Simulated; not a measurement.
LaBr3 (P6₃/m, No. 176), treated with PBE (PAW).

Run with plane-wave cutoff 500 eV, scalar-relativistic PAW data made under PBE.

Computed at the level's own relaxed cell.

**Question.** Give the computed equilibrium volume per atom, equilibrium lattice constant a and lattice parameter c.

**Answer.** 
* **equilibrium volume per atom**: 32.30 Å³/atom
* **equilibrium lattice constant a**: 8.140 Å
* **lattice parameter c**: 4.504 Å

Spin–orbit coupling is not included.

Cost on a shared machine: roughly 4 core-minutes.
